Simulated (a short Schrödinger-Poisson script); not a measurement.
# Symmetric double-gate stack, ZrO2 on p-type Si(100)

System: symmetric double-gate stack, ZrO2 on p-type Si(100), at 300 K.

```csv
layer,material,thickness (nm),Na (cm⁻³)
1,ZrO2,12.2,-
2,Si,10,1e15
3,ZrO2,12.2,-
```

The device is made up for the run: typed textbook-type constants, with dimensions and the other settings drawn at random. ZrO2: permittivity 25, conduction-band edge (eV) 1.45, gap (eV) 5.7, electron mass (mₑ) 0.3. Si: permittivity 11.7, conduction-band edge (eV) 0, gap (eV) 1.124, Nv at 300 K (cm⁻³) 3.1e19.

Channel valleys (confinement mass, in-plane density-of-states mass, number): Δ2 0.916, 0.19, 2; Δ4 0.19, 0.417, 4. At the gates, both at one voltage, the conduction-band edge of layer 1 lies 1.5 eV − eVg above the Fermi level of the channel. Gaps are held at their typed values at every temperature. Mesh 0.03 nm at interfaces.

Solved with a short Schrödinger-Poisson script written for these runs: 1D Poisson equation in equilibrium, electrons quantum, Hartree (BenDaniel-Duke, 12 states a valley, the channel's in-plane mass for all, wave functions ending at the dielectric), parabolic valleys, classical holes, full ionisation, no traps, pinning or gate leakage.

| Vg (V) | electrons (cm⁻²) | C (μF/cm²) | Δ2 E0 (meV) | Δ2 E1 (meV) | Δ4 E0 (meV) | Δ4 E1 (meV) |
|---|---|---|---|---|---|---|
| -0.3 | 2.15e7 | < 0.003 | 354.2 | 366.5 | 369.9 | 429.2 |
| -0.2 | 1.02e9 | 0.00646 | 254.2 | 266.5 | 269.9 | 329.3 |
| -0.1 | 4.40e10 | 0.250 | 157.0 | 169.2 | 172.7 | 231.9 |
| 0 | 5.71e11 | 1.48 | 91.1 | 101.1 | 107.0 | 164.0 |
| 0.1 | 1.72e12 | 2.09 | 62.7 | 69.0 | 79.7 | 132.7 |
| 0.2 | 3.11e12 | 2.36 | 46.0 | 49.4 | 66.0 | 114.9 |
| 0.3 | 4.64e12 | 2.52 | 33.1 | 34.9 | 57.6 | 103.0 |
| 0.4 | 6.25e12 | 2.64 | 22.3 | 23.3 | 51.8 | 94.3 |
| 0.5 | 7.93e12 | 2.72 | 12.9 | 13.4 | 47.5 | 87.6 |
| 0.6 | 9.64e12 | 2.78 | 4.5 | 4.8 | 44.2 | 82.2 |
| 0.7 | 1.14e13 | 2.83 | -3.2 | -3.0 | 41.5 | 77.7 |
| 0.8 | 1.32e13 | 2.87 | -10.2 | -10.1 | 39.2 | 73.8 |
| 0.9 | 1.50e13 | 2.90 | -16.7 | -16.7 | 37.3 | 70.5 |
| 1 | 1.68e13 | 2.93 | -22.9 | -22.9 | 35.5 | 67.4 |
| 1.1 | 1.86e13 | 2.95 | -28.8 | -28.8 | 33.9 | 64.6 |
| 1.2 | 2.05e13 | 2.97 | -34.5 | -34.5 | 32.4 | 62.1 |
| 1.3 | 2.24e13 | 2.99 | -40.0 | -40.0 | 31.0 | 59.7 |
| 1.4 | 2.42e13 | 3.00 | -45.3 | -45.3 | 29.7 | 57.5 |
| 1.5 | 2.61e13 | 3.02 | -50.5 | -50.5 | - | - |

Gate voltages with under 1e6 electrons/cm² are left out.

Subbands count from the Fermi level; a dash marks a level above the dielectric's band edge. The capacitance is that of both gates.
